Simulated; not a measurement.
Step 1 of the relaxation of Ga on the Hf site in monoclinic HfO2, charge −1: positions (Å) and forces (eV/Å). Method: PBE, PAW (plane waves to 420 eV). 2×2×2 shifted k-points, no spin polarisation. The relaxation began from host sites, with small random moves.

```
96
Lattice="10.3230 0.0000 0.0034 0.0000 10.4240 0.0000 -1.8001 0.0000 10.5525" Properties=species:S:1:pos:R:3:forces:R:3 pbc="T T T"
Ga     1.2355     0.2818     1.0857   -0.6518   -0.6652   -0.7895
Hf     0.8391     2.3924     3.7128   -0.7616   -0.7881   -0.0683
Hf     3.4354     2.8482     1.4997    0.4700   -1.4853    0.3122
Hf     3.0309     4.9921     4.1715   -0.0857   -0.1243    0.1010
O     -0.3785     0.9352     4.4958   -0.6239   -0.4167   -0.1588
O     -0.0008     1.7410     1.7981    1.3412   -0.5504    0.3666
O      1.4341     3.8654     5.1500    0.1663    0.2551    0.0494
O      1.8983     3.9473     2.5139   -0.1238    0.2611   -0.2099
O      2.4172     1.2882     2.7944   -0.1163    0.4934   -0.2652
O      2.8186     1.3122     0.0713    0.2994    0.7165    0.8617
O      4.2210     3.5020     3.4429    0.0049    0.0873   -0.0990
O      4.6720     4.3216     0.7959    0.2206    0.1291    0.0710
Hf     0.3342     0.2294     6.3828    0.3088    0.0270   -0.1655
Hf    -0.1094     2.4352     8.9860    0.0724   -1.9779    0.7687
Hf     2.5803     2.8344     6.8221   -0.2632   -0.4402   -0.3278
Hf     2.1320     4.9926     9.4593   -0.1640    0.4031   -0.0048
O     -1.2619     0.8724     9.7446   -0.2928    0.2795   -0.2127
O     -0.8654     1.7107     7.1066   -0.3072    0.3788    0.0204
O      0.5464     3.8670    10.4336   -0.1532    0.2997   -0.0374
O      0.9921     3.9493     7.7838   -0.0241    0.1526    0.0280
O      1.4633     1.2644     8.0360    0.3314    0.1753   -0.1900
O      1.9173     1.3410     5.4081    0.3861    0.1477    0.0909
O      3.3243     3.5072     8.7139    0.1526   -0.1104    0.0413
O      3.7769     4.3269     6.0797    0.0216   -0.0241    0.0424
Hf     1.2326     5.4271     1.0992    0.3060    0.7539   -0.1336
Hf     0.7784     7.5996     3.7396    0.1167    0.9270   -0.3870
Hf     3.5220     8.0443     1.5781   -1.8727    0.9199   -1.3096
Hf     3.0436    10.2166     4.1230   -0.9115    0.0654    0.4024
O     -0.4215     6.1134     4.4778   -0.0042   -0.0743   -0.0763
O      0.0460     6.9604     1.7927    0.1480   -0.3861    0.3994
O      1.4413     9.0917     5.1508    0.0761   -0.2348   -0.1513
O      1.9137     9.1900     2.4707   -0.1422    0.2031    0.5667
O      2.3743     6.4729     2.7696   -0.1369   -0.0279    0.0060
O      2.8258     6.5502     0.1319    0.0152   -0.4702    0.0081
O      4.2252     8.7194     3.4366    0.6011   -0.3680    0.3136
O      4.7201     9.5478     0.8409   -0.1246   -0.2083   -0.3417
Hf     0.3275     5.4382     6.3733    0.2278    0.0946    0.0026
Hf    -0.1083     7.5931     9.0079    0.4068    0.9078    0.8436
Hf     2.5829     8.0467     6.8145   -0.2598    0.2022   -0.1597
Hf     2.1852    10.2066     9.4596   -2.2038   -0.0770    0.5851
O     -1.3153     6.1141     9.7517   -0.2247   -0.4314    0.0505
O     -0.8677     6.9173     7.1097   -0.0171   -0.1498   -0.2496
O      0.5514     9.0633    10.4853    0.5693   -0.2438   -0.8080
O      0.9948     9.1584     7.7992    0.1654   -0.1216   -0.1539
O      1.4629     6.4777     8.0382    0.1738   -0.1822   -0.0830
O      1.9266     6.5495     5.3933   -0.1011    0.0453    0.1024
O      3.3321     8.7038     8.7185    0.3020   -0.2399   -0.0695
O      3.7834     9.5228     6.0775    0.0777    0.0560   -0.0392
Hf     6.4003     0.2165     1.0969    0.6531    0.5549    0.4777
Hf     5.9393     2.3818     3.7440    0.1822   -0.1178   -0.6015
Hf     8.6821     2.8616     1.5179   -0.4761   -1.2186    0.5550
Hf     8.1918     4.9950     4.1840    0.0047   -0.5544   -0.2187
O      4.7506     0.8965     4.4732    0.0984   -0.0659    0.1380
O      5.1993     1.7130     1.8480   -0.1881    0.2256   -0.1782
O      6.5939     3.8769     5.1561    0.0917    0.0484    0.0736
O      7.0516     3.9381     2.5144   -0.1153    0.3928    0.0039
O      7.5370     1.2572     2.7642   -0.1851    0.0975    0.1227
O      8.0270     1.3797     0.1129   -0.6422   -0.2717   -0.2309
O      9.3925     3.4985     3.4321    0.0010    0.4247    0.2184
O      9.8387     4.3262     0.7983    0.3793    0.6830   -0.3111
Hf     5.4951     0.2276     6.3856    0.0732   -0.2052   -0.0047
Hf     5.0511     2.3902     9.0186    0.3934   -0.2901    0.0464
Hf     7.7390     2.8218     6.8134   -0.0282   -0.3065    0.0388
Hf     7.2908     4.9940     9.4498    0.0762   -0.0196   -0.1188
O      3.8439     0.8973     9.7468    0.5670    0.3025    0.0173
O      4.2905     1.7064     7.1114   -0.0115    0.2070    0.1679
O      5.7093     3.8738    10.4294   -0.1254    0.4019   -0.1778
O      6.1470     3.9542     7.7914    0.0611   -0.1189    0.0553
O      6.6397     1.2590     8.0407   -0.1802    0.3906   -0.1453
O      7.0850     1.3387     5.4107   -0.0504    0.1464    0.0257
O      8.4930     3.4915     8.7201   -0.4505    0.4375   -0.0608
O      8.9364     4.3202     6.0868   -0.0107    0.0575   -0.0622
Hf     6.4012     5.4380     1.1093   -0.1799   -0.4004   -0.0178
Hf     5.9541     7.5993     3.7430    0.1483    0.2148    0.0626
Hf     8.6347     8.0003     1.4981    0.5427    1.7658    0.5704
Hf     8.1888    10.2085     4.1757    0.4263    0.3745   -0.2055
O      4.7411     6.0992     4.4732    0.2355    0.2299   -0.0177
O      5.1901     6.9317     1.8371    0.7376   -0.4707    0.2107
O      6.6032     9.0916     5.1588   -0.1215   -0.1338   -0.1165
O      7.0561     9.1653     2.5207   -0.1825   -0.3372   -0.0225
O      7.5320     6.4698     2.7595   -0.0665    0.0044    0.0298
O      7.9811     6.5611     0.1271   -0.1116   -0.4460   -0.2285
O      9.3476     8.7079     3.4828    0.5440   -0.5946   -0.4070
O      9.8073     9.5411     0.7537    0.2606   -0.2960    0.8763
Hf     5.4976     5.4266     6.3790   -0.0421    0.1600   -0.0084
Hf     5.0510     7.6026     9.0153    0.0494    0.1504   -0.1027
Hf     7.7369     8.0461     6.8101    0.1632    0.3251    0.1794
Hf     7.3372    10.2048     9.4889    0.5618    0.2330   -0.0406
O      3.8364     6.1039     9.7506    0.2515    0.0851    0.1246
O      4.2966     6.9191     7.1236    0.0185   -0.0477   -0.0873
O      5.7000     9.0762    10.4370   -0.2477   -0.0905   -0.1962
O      6.1477     9.1669     7.7946   -0.0167   -0.2411   -0.0378
O      6.6278     6.4732     8.0458    0.0315   -0.0344   -0.0114
O      7.0843     6.5554     5.4105   -0.0964   -0.1000   -0.2024
O      8.4977     8.6656     8.6791   -0.3018    0.3517    0.1793
O      8.9428     9.5386     6.0759   -0.1179   -0.0875    0.0955
```

The cell's energy here lies 1.07 eV above the relaxed end, reached after 7 steps.
